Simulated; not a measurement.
```xyz
96
Lattice="6.1847 0.0000 0.1389 0.0003 4.3742 -0.0068 -1.1385 1.5408 25.4968" Properties=species:S:1:pos:R:3 pbc="T T T"
C      5.7393     2.5043     2.2175
C      1.5818     1.0065     2.2026
C      3.6547     3.9432     2.2026
C      0.0623     1.0596     2.1656
C      2.1237     3.9425     2.1906
C      4.2006     2.5282     2.2108
C      1.6853     3.1742     0.9123
C      3.6325     1.7163     1.0732
C      5.7410     0.3382     1.0785
C      2.1311     1.7338     1.0394
C      4.2463     0.3896     1.0939
C      0.1339     3.3010     0.8058
C      3.6068     3.9603     4.7445
C      5.6708     2.5043     4.7824
C      1.5483     1.0412     4.7123
C      4.1267     2.5052     4.7579
C      0.0012     1.0472     4.6740
C      2.0622     3.9572     4.7124
C      5.6944     0.3216     3.5414
C      1.5767     3.2187     3.4354
C      3.6416     1.7733     3.4861
C      0.0335     3.2395     3.3818
C      2.0918     1.7627     3.4667
C      4.1551     0.3199     3.5056
C      1.4905     1.0481     7.2320
C      3.5514     3.9649     7.2708
C      5.6133     2.5066     7.3165
C      2.0055     3.9644     7.2370
C      4.0678     2.5075     7.2859
C     -0.0559     1.0488     7.1943
C      3.5808     1.7757     6.0126
C      5.6418     4.6933     6.0540
C      1.5187     3.2318     5.9633
C      4.0961     4.6929     6.0194
C     -0.0267     3.2355     5.9230
C      2.0347     1.7742     5.9821
C     -0.6289     2.5091     9.7050
C      1.4333     1.0527     9.7556
C      3.4941     3.9704     9.7953
C     -0.1128     1.0514     9.7153
C      1.9485     3.9698     9.7615
C      4.0104     2.5127     9.8155
C      1.4612     3.2373     8.4889
C      3.5231     1.7800     8.5402
C     -0.5997     4.6957     8.4375
C      1.9775     1.7799     8.5045
C      4.0388     4.6965     8.5434
C     -0.0847     3.2377     8.4518
C      3.4327     3.9809    12.3156
C     -0.6857     2.5046    12.2330
C      1.3794     1.0583    12.2811
C      3.9554     2.5245    12.3571
C     -0.1699     1.0482    12.2305
C      1.8933     3.9793    12.2823
C     -0.6560     4.6970    10.9568
C      1.4018     3.2413    11.0149
C      3.4654     1.7856    11.0745
C     -0.1426     3.2386    10.9772
C      1.9218     1.7863    11.0308
C      3.9817     4.7026    11.0649
C      1.2614     1.0078    14.6881
C      3.3650     4.0026    14.7799
C     -0.6899     2.4714    14.7588
C      1.8711     4.0563    14.6933
C      3.9400     2.5947    14.9335
C     -0.2393     1.0297    14.6561
C      3.4182     1.7937    13.6410
C     -0.7360     4.6712    13.4652
C      1.3335     3.2318    13.5550
C      3.9287     4.7225    13.5741
C     -0.1961     3.2328    13.4986
C      1.8809     1.8181    13.5789
C     -0.0647     2.8373    16.1029
C      3.5641     2.4595    16.5294
C      2.0991     4.7763    18.2207
C      5.1645     4.8163    18.3129
C      3.6168     2.5900    19.8418
C      0.5354     2.6007    19.7900
C      5.1256     4.7847    21.5168
C      2.0392     4.7920    21.4416
C      0.4120     2.6403    22.9728
C      3.5413     2.5934    23.0734
C      1.2270     5.0760    25.0913
C      4.8712     4.6380    24.8600
Ta     5.2639     2.6223    18.1874
Ta     2.1913     2.5870    18.2668
Ta     0.5661     4.7960    16.6688
Ta     3.6429     4.7494    16.8041
Ta     2.0064     2.6091    21.5023
Ta     5.1092     2.5961    21.4683
Ta     3.5829     4.7774    19.8622
Ta     0.5121     4.7915    19.7443
Ta     5.0176     2.5579    24.5508
Ta     1.9195     2.6464    24.5643
Ta     0.5150     4.8191    23.0927
Ta     3.6329     4.7791    23.0474
```

The first 72 atoms are the substrate (C-dia), the rest the film (TaC-rs).

Calculation: PBE (plane waves to 420 eV, PAW). Spin–orbit coupling is left out; the runs are not spin-polarised; PBE gaps are too small against experiment. Its k-point mesh 4×6×1, Fermi–Dirac width 0.05 eV.

**Question.** Describe the bonding at the interfaces and give the barriers.

**Answer.** A periodic stack without vacuum, rock-salt TaC (1 1 0) on diamond (1 1 0) (film strained to the substrate, started from cuts of the bulks and a machine-learned relaxation; slabs C72 and C12Ta12, both on their formulas): substrate slab C72, film C12Ta12, surface cells [[-1, 2], [-1, -1]] and [[0, 2], [-1, 0]], film strained by -2.3 and -2.3 %, outermost planes C/C and CTa/CTa as cut, which need not be the usual terminations.
```
Property                                                                                   Value
-------------------------------------------------------------------------------  ---------------
interface area                                                                           27.1 Å²
period                                                                                   25.52 Å
heights between the nearest atoms of the two slabs at the two interfaces         1.26 and 1.26 Å
C–Ta contacts across the interfaces within 1.22 times the sum of covalent radii  14, mean 2.53 Å
C–C contacts across the interfaces within 1.22 times the sum of covalent radii    4, mean 1.58 Å
hole barrier (PBE)                                                                       0.40 eV
electron barrier (PBE)                                                                   3.73 eV
```
